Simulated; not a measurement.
The parent structure is SrCl₂ in the fluorite structure (space group Fm-3m, No. 225; a = 7.0410 Å). Axes: x, y, z lie along the cube axes.

Structures relaxed with PBE, no spin-orbit coupling.

Base:

Simulated powder pattern, Co Kα, λ = 1.79026 Å (kinematic, ideal powder, no thermal factors, no anomalous dispersion; the 14 strongest lines at most, above 2 %, up to 2θ = 90°):

```tsv
2θ (°)	I/Imax (%)	hkl
25.44	76	(111)
42.15	100	(220)
49.88	38	(311)
61.13	16	(400)
67.30	16	(331)
77.04	32	(422)
82.69	12	(511)
```

Now apply this change: compressive biaxial strain of 2.00 % in the plane normal to [001], as in epitaxy on a mismatched substrate; the out-of-plane cell vector and the atoms relax.

Problem. Where do the lines fall after the change?

Solution. 
Simulated powder pattern, Co Kα, λ = 1.79026 Å (kinematic, ideal powder, no thermal factors, no anomalous dispersion; the 14 strongest lines at most, above 2 %, up to 2θ = 90°):

```tsv
2θ (°)	I/Imax (%)	hkl
25.70	100	(111)
42.37	88	(202)
43.05	42	(220)
49.61	17	(113)
50.82	32	(311)
60.40	7.4	(004)
62.52	13	(400)
67.74	14	(313)
68.74	6.6	(331)
77.02	15	(224)
78.44	28	(422)
81.84	4.2	(115)
83.71	4.0	(333)
84.65	7.8	(511)
```

The indices refer to the base's conventional cell; one index is shown for lines that coincide. The space group is now I4/mmm (No. 139).

Whether these cells are dynamically stable was not tested.
